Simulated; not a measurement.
Surface energy of faces of monoclinic HfO2 in PBE and in RPBE, in the program (plane waves, PAW). Symmetric slabs relaxed with PBE from ideal cuts in 1x1 cells (the lowest computed cut and spin start of each face; real faces may reconstruct in larger cells); RPBE values are single points on them, with the bulk at the same level. No spin-orbit coupling, no U.

```json
[
 {"face": "(001) (O ended outermost)", "PBE (J/m²)": "2.14", "RPBE (J/m²)": "1.93"},
 {"face": "(010)", "PBE (J/m²)": "2.39", "RPBE (J/m²)": "2.16"},
 {"face": "(10-1)", "PBE (J/m²)": "1.32", "RPBE (J/m²)": "1.11"},
 {"face": "(100)", "PBE (J/m²)": "1.59", "RPBE (J/m²)": "1.39"},
 {"face": "(101) (2 Hf–O bonds broke)", "PBE (J/m²)": "1.47", "RPBE (J/m²)": "1.22"},
 {"face": "(11-1)", "PBE (J/m²)": "1.01", "RPBE (J/m²)": "0.79"},
 {"face": "(110)", "PBE (J/m²)": "1.30", "RPBE (J/m²)": "?"},
 {"face": "(111)", "PBE (J/m²)": "1.19", "RPBE (J/m²)": "0.95"}
]
```

Fit a straight line y = a·x + b by least squares to the 7 complete rows (x: PBE (J/m²); y: RPBE (J/m²)).

the means are x̄ = 1.5871 and ȳ = 1.3643; Σ(x − x̄)² = 1.5261 and Σ(x − x̄)(y − ȳ) = 1.5325, so a = 1.004 and b = ȳ − a·x̄ = -0.229. The largest residual is 0.027.

What does the line predict for the withheld row, (110), and what did the calculation give?

the line gives 1.08; the calculation gave 1.11, a miss of 0.03, of the size of the fitted rows' scatter and rounding.

The program is a code for electronic structure.
